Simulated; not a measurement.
Cell and atoms of liquid or glassy (it is in mid-quench) In12Sn4Zn10O36: The frame is taken from the quench, at a set temperature of 1080 K (mean kinetic temperature of the ramp that ends there 1606 K), run with the CHGNet potential and a short-range wall. O atoms were pushed apart under 1.9 Å during the dynamics, to hinder bonds among them. The volume is set by the preparation, not predicted. It is a model cell: composition and starting density were chosen by hand, and all elements were melted together. The stretch lasted under a few ps.

```
In6Sn2Zn5O18
1.0
    9.26348     0.00000     0.00000
    0.00000     9.26348     0.00000
    0.00000     0.00000     9.26348
In Sn Zn O
12 4 10 36
Cartesian
  2.31587   3.60324   5.08572
  0.35277   4.68433   2.46372
  8.72988   2.96826   6.65213
  7.81599   9.14657   7.33543
  4.04154   1.20516   4.62734
  7.33234   3.77592   9.17852
  4.87820   0.78182   8.62821
  6.22028   0.48823   1.85722
  4.71246   3.81673   1.90503
  2.09445   3.82435   8.40711
  6.85762   8.61026   4.43316
  0.44289   1.03850   4.12591
  0.24444   1.38468   0.68142
  3.03816   9.06275   1.82466
  6.16143   5.85578   6.38020
  0.28445   6.43843   5.63943
  2.91989   5.92202   1.67365
  3.26692   7.20152   4.41588
  5.26478   3.19137   7.01559
  0.02989   6.50812   8.82037
  5.84590   6.86014   9.20778
  9.17026   7.98617   2.05805
  7.12609   2.95230   3.93116
  1.75282   8.91121   7.60518
  6.52797   6.00708   2.90755
  3.25356   6.90871   7.53708
  0.01012   8.60498   0.22969
  0.74406   4.77936   6.86793
  6.80457   8.06366   2.58743
  4.79533   1.30070   6.70430
  4.86844   6.27538   7.74757
  4.24441   8.63517   3.46085
  6.83550   3.86245   2.28720
  6.51879   8.84695   9.23998
  0.19246   3.66223   0.62252
  2.07847   7.44730   2.29639
  7.93119   2.03165   8.34613
  1.92880   5.98857   8.94025
  1.74253   1.36420   8.56325
  0.14218   3.30461   4.08784
  3.39238   8.56141   9.14300
  9.16707   7.61338   7.19496
  1.62549   5.65057   4.52995
  3.62083   4.14777   6.71238
  8.33907   1.08533   2.39828
  1.69375   1.14327   2.42591
  4.95970   6.09227   4.51722
  2.62910   4.11391   1.56844
  7.79470   6.28470   4.80480
  6.85798   3.84773   5.82099
  9.13010   8.36208   4.12241
  2.13611   1.38109   5.35722
  4.29485   1.37538   1.38452
  6.09129   1.46468   4.07564
  2.18088   7.66834   6.10335
  8.31056   6.06264   1.45156
  3.70794   3.01093   3.67868
  7.33839   5.61301   8.28312
  5.46025   3.01473   8.98358
  5.07976   6.01858   1.51235
  8.52688   1.22715   5.89780
  6.37709   7.89688   6.27409
```

Method: PBE, scalar-relativistic without spin-orbit coupling (plane waves to 420 eV, PAW). Sampling: the zone centre alone; Fermi-Dirac width 0.1 eV; no spin polarisation.

Question: What static pressure (without the ions' kinetic part) does the frame have on this sampling and cutoff?

Answer: 48.0 kbar

Question: Which atoms bear the largest forces, and how large is the r.m.s. force component?

Answer: Sn15 (3.92 eV/Å along [0.40, -0.08, -0.91]), In3 (3.78 eV/Å along [0.12, 0.98, -0.17]), O43 (3.54 eV/Å along [0.50, -0.34, -0.80]), In6 (3.47 eV/Å along [0.11, 0.53, 0.84]), O29 (3.16 eV/Å along [0.19, -0.94, -0.28]), O61 (2.79 eV/Å along [-0.21, -0.91, -0.37]), In8 (2.74 eV/Å along [0.18, 0.95, 0.27]), O54 (2.68 eV/Å along [-0.09, -0.98, -0.18]). The r.m.s. component is 1.04 eV/Å.
